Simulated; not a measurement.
## Computed paths: interstitial B in 4H silicon carbide, charge state +1

Defect: interstitial B in 4H silicon carbide, charge state +1. The numbers are results of PBE, PAW (plane waves to 420 eV), not measurements.

72-site cell at the relaxed PBE lattice, the Γ point alone, smearing 0.01 eV, spin-restricted, no finite-size correction. Energies are static. The charge state is imposed; whether it is stable for some Fermi level was not computed. Sites that were not tried may lie lower.

Barriers: single points on a 2×2×2 k-point mesh shifted by half a step along c at the bands' geometries (they differ from the bands' own by up to 0.16 eV, and are uncertain by about as much, so the small forward barrier can't be told from none). The start site's height over the lowest site is from the same mesh; at the Γ point alone it is 0.12 eV, so it is rough too.

```json
[
 {"Route": "one B atom jumps by itself", "Start site over the lowest site run (eV)": "0.42", "Hop (Å)": "1.04", "Forward barrier (eV)": "0.05", "Backward barrier (eV)": "0.46", "Neighbours at the start": "2 C at 1.69, C at 1.70; Si at 1.94, 2 Si at 1.99 Å", "Neighbours at the saddle": "2 C at 1.63, C at 2.14; Si at 2.03, 2 Si at 2.05 Å", "Saddle order": "not checked, on a symmetry element", "Forward, on the band's own sampling (eV)": "0.18"}
]
```

Paths come from climbing-image nudged elastic band runs.  A band can be held on a symmetry element, so unchecked saddle points there may be too high. A further band (one B atom jumps by itself, 2.68 Å) gave 0.67 eV forward on its own sampling, 0.79 eV above the lowest site run, but a shoulder points to a second hump between its images, so it is not taken as a result. A further band (one B atom jumps by itself, 2.36 Å) gave 0.67 eV forward on its own sampling, 0.79 eV above the lowest site run, but a shoulder points to a second hump between its images, so it is not taken as a result. A further band (one B atom jumps by itself, 1.45 Å) gave 0.67 eV forward on its own sampling, 0.79 eV above the lowest site run, but a shoulder points to a second hump between its images, so it is not taken as a result.
